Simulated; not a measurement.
Some atoms of an NVE trajectory of AlN (zinc blende; a metastable form), cell Al32N32, begun in the crystal structure [in the run: it stayed crystalline; mean temperature 1863 K (target 1750 K); density 3.07 g/cm³, volume +5 % from the start crystal's]; time step 1.0 fs, velocity Verlet. Method: PBE (plane waves, PAW). On the run's last frame a denser k-mesh moved the forces by 0.027 eV/Å rms, the static pressure by 0.22 GPa and the free energy by -15 meV/atom, which is about how far such values are converged.

```json
[
 {"atom": "N10", "mass (u)": "14.007", "x y z (Å)": "0.91128 3.67295 5.91920", "v (Å/fs)": "0.000166 0.003564 -0.003223", "F (eV/Å)": "-0.3407 -0.4098 -3.1353"},
 {"atom": "N18", "mass (u)": "14.007", "x y z (Å)": "0.88215 8.37477 1.44934", "v (Å/fs)": "-0.003632 -0.014575 -0.004166", "F (eV/Å)": "0.9994 -1.5624 -0.5747"},
 {"atom": "N50", "mass (u)": "14.007", "x y z (Å)": "5.30569 8.14631 1.22619", "v (Å/fs)": "0.010744 -0.002229 0.012836", "F (eV/Å)": "-0.3043 -0.2100 0.2167"},
 {"atom": "Al56", "mass (u)": "26.982", "x y z (Å)": "6.50371 7.03009 -0.02631", "v (Å/fs)": "-0.001495 -0.002807 0.000212", "F (eV/Å)": "-0.5163 1.6422 1.9237"}
]
```

### Question
Give their positions one step later.

### Answer
x' = x + vΔt + FΔt²/(2m), with 1 eV/(Å·u) = 0.0096485 Å/fs².
| atom | x' y' z' (Å) |
|---|---|
| N10 | 0.91132 3.67638 5.91490 |
| N18 | 0.87887 8.35966 1.44498 |
| N50 | 5.31633 8.14401 1.23910 |
| Al56 | 6.50212 7.02758 -0.02575 |
